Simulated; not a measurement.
# Hypothetical diamond Hf under a change: 5 layers

The parent structure is Hf in the diamond structure (space group Fd-3m, No. 227; a = 6.376 Å; a hypothetical phase, not in the database extracts checked). Axes: x, y, z lie along the cube axes.

Modification: a free-standing slab of 5 layers (10 atoms, 2 a layer) is cut normal to [110], with 15 Å of vacuum and the in-plane cell held at bulk.

All numbers come from PBEsol (PAW; 420 eV plane waves; without spin-orbit coupling). k-mesh 10×8×1 (Γ-centred); smearing 0.05 eV (Fermi–Dirac), for the changed cell.

On relaxation the slab collapses into a denser arrangement that is no longer diamond-like: atoms move by up to 1.72 Å, and its energy per atom ends below that of the diamond-structure bulk. The relaxed layer's space group (with vacuum) amounts to Pmma (No. 51) and the shortest interatomic distance shrinks by 0.170 Å, from 2.761 Å to 2.591 Å. The band gap remains zero.

No phonon test of stability was made. The final runs are not spin-polarised. Magnetism in these hypothetical structures is therefore not ruled out.
